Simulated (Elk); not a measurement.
# Short convergence ladders for Ni (Fm-3m, 1 atom in the cell)

```xyz
1
Lattice="0.0000 1.7547 1.7547 1.7547 0.0000 1.7547 1.7547 1.7547 0.0000" Properties=species:S:1:pos:R:3 pbc="T T T"
Ni     0.0000     0.0000     0.0000
```
Moments meant for the start (each program seeds them in its own way; μB, in the order of the atoms Ni): 1.0.

Base method: PBE, all-electron FP-LAPW, Elk's shipped species files, APW+lo basis with extra local orbitals in Elk.

Base settings: xctype = 20; spinpol = true; rgkmax = 8; stype = 3; swidth = 0.00367493 Ha; ngridk = 6 6 6; reducebf = 0.5; gmaxvr = 14 1/bohr; nxlo = 2; lorbcnd = true.

**The density cutoff**

The second cell is the first with its lattice scaled by 0.98.

The mesh stays at the base's, so the ladder's end is converged at best in this setting alone.

Only quantities that move along the ladder and can be compared are tabulated.

| gmaxvr | energy of the compressed cell less the first (meV/atom) |
|---|---|
| 7.2 1/bohr | 31.83 |
| 8.1 1/bohr | 32.17 |
| 8.9 1/bohr | 31.82 |
| 10.2 1/bohr | 31.80 |
| 11.5 1/bohr | 31.74 |
| 12.6 1/bohr | 31.69 |
| 14 1/bohr | 31.65 |
| 14.5 1/bohr | 31.65 |

Coarsest gmaxvr that holds the energy of the compressed cell less the first within 0.2 meV/atom of the last step, with all finer ones: 8.9 1/bohr; the step before is off by 0.52 meV/atom.

**The setting lmaxapw**

The mesh stays at the base's, so the ladder's end is converged at best in this setting alone.

Only quantities that move along the ladder and can be compared are tabulated.

```csv
lmaxapw,free energy less the last step's (meV/atom)
6,-56.79
7,-24.34
9,-2.39
10,-0.42
12,-0.01
14,0.00
```

Coarsest lmaxapw that holds the free energy within 0.5 meV/atom of the last step, with all finer ones: 10; the step before is off by 2.4 meV/atom.

**The setting lmaxo**

The mesh stays at the base's, so the ladder's end is converged at best in this setting alone.

Only quantities that move along the ladder and can be compared are tabulated.

```tsv
lmaxo	free energy less the last step's (meV/atom)	net moment (μB/atom)
3	7.47	0.568
4	0.38	0.628
5	4.14	0.626
7	-0.21	0.627
8	0.00	0.627
```

Coarsest lmaxo that holds the free energy within 1 meV/atom of the last step, with all finer ones: 7; the step before is off by 4.1 meV/atom.

Coarsest lmaxo that holds the net moment within 0.05 μB/atom of the last step, with all finer ones: 4; the step before is off by 0.060 μB/atom.

On the base run: the starting cell has typed, rounded lattice constants, without a prior relaxation at this level. Its lattice was rescaled by up to half a per cent. With one magnetic atom in the cell only a parallel order is possible. Values depend on the basis (sphere radii, cutoffs, local orbitals), which need not be converged. Without a gap this mesh is coarse (it stands for a supercell whose shortest vector is 15 Å).

Left out of this page: 2 runs of the series outside the window shown, repeating another row's setting, or not comparable.
